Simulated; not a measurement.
Take CdIn2Te4 (space group I-4, No. 82) as the base.

```xyz
7
Lattice="-3.1169 3.1169 6.2100 3.1169 -3.1169 6.2100 3.1169 3.1169 -6.2100" Properties=species:S:1:pos:R:3 pbc="T T T"
Cd     0.0000     0.0000     0.0000
In     0.0000     0.0000     6.2100
In     0.0000     3.1169     3.1050
Te     1.7452     1.3870     1.7274
Te     1.3870     4.4886    -1.7274
Te     1.3717     1.7300     7.9374
Te     1.7300    -1.3717     4.4826
```

Cartesian axes are those of the cell as printed.

Method: PBEsol, PAW, cutoff 420 eV, no spin-orbit coupling.

Strains are applied to the cell and any free atomic positions relax.

One change was made to it. Results:

The energy goes up by 1.9 meV/atom; the valence-band top at Γ (three highest levels, from the VBM) changes from 0.00, 0.00, -0.21 eV to 0.00, -0.06, -0.18 eV; the band gap shrinks by 0.01 eV to 0.79 eV; the electron mass goes from 0.12 mₑ along c, 0.073 mₑ across (at Γ) to 0.12 mₑ along z, 0.077 mₑ across (at Γ).

**Question.** What was done to the base?
A. uniaxial strain ε_xx = +3.00 %
B. uniaxial strain ε_xx = +0.75 %
C. uniaxial strain ε_xx = +2.25 %

**Answer.** C, uniaxial strain ε_xx = +2.25 %. For comparison, the energy relative to the base in the other runs: uniaxial strain ε_xx = +0.75 % gives +0.2 meV/atom; uniaxial strain ε_xx = +3.00 % gives +3.4 meV/atom.

With Te present, leaving out spin-orbit coupling can change the band edges. Effective masses come from finite differences of ±0.01 Å⁻¹. Stability against distortions was not tested.
